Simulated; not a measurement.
Base system: HgTe in the zinc blende structure (space group F-43m, No. 216; a = 6.5731 Å).

Computed with r2SCAN, without spin-orbit coupling.

Before the change:

```
Property   Result
--------  -------
Pressure  0.0 GPa
Band gap     zero
```

Now apply this change: the cell is scaled by 0.9629 in all directions, atoms relaxed at fixed cell.

**Question.** What happens to the energy relative to the base?

**Answer.** The energy increases by 64 meV/atom.

**Question.** What happens to the pressure?

**Answer.** The pressure goes from zero to 6.1 GPa.

**Question.** Estimate the effect on the band gap.

**Answer.** The band gap stays zero.

The mesh was chosen for an insulator and is coarse for the gapless case. Spin-orbit coupling, missing from the scalar runs, can matter with Hg and Te. The compressed cell carries an imposed strain; the base is relaxed to zero pressure. Whether these cells are dynamically stable was not tested, and real HgTe leaves the zinc blende structure for cinnabar at a lower pressure than that of the compressed cell. All final runs are without spin polarisation. The zero gap is a property of the material: HgTe is a semimetal with inverted bands, whose highest filled and lowest empty levels meet at Γ by cubic symmetry. Uniform compression keeps that symmetry, and the gap stays zero as long as the bands also stay inverted, as they do here; stronger compression can undo the inversion and open a gap.
